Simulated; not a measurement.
Consider the following.

```xyz
2
Lattice="0.0164 2.2744 2.2744 2.2744 0.0164 2.2744 2.2744 2.2744 0.0164" Properties=species:S:1:pos:R:3 pbc="T T T"
B      0.0014     0.0014     0.0014
P      1.1399     1.1399     1.1399
```

These are r2SCAN with spin-orbit coupling, rigid bands (plane waves, PAW) values and carry that method's errors. Condition of this run: uniaxial stress along [111] of -4 GPa (compression positive) (the target of the relaxation). How the cell was made: cell and atoms relaxed with PBEsol, then loaded as said.

Problem. What conductivity effective mass do dilute electrons have at 300 K, taken from the conductivity averaged over directions?

Solution. 0.32 mₑ.

Problem. What conductivity effective mass do dilute holes have at 300 K, averaged in the same way?

Solution. 0.37 mₑ. This is an average: under this stress the holes are heavier along [111] than across it.

Problem. And the band gap?

Solution. 1.35 eV at this level; semilocal functionals usually fall short of the measured gap.

Rigid bands, one relaxation time for all states, no polarons. Geometry: cell and atoms relaxed with PBEsol.
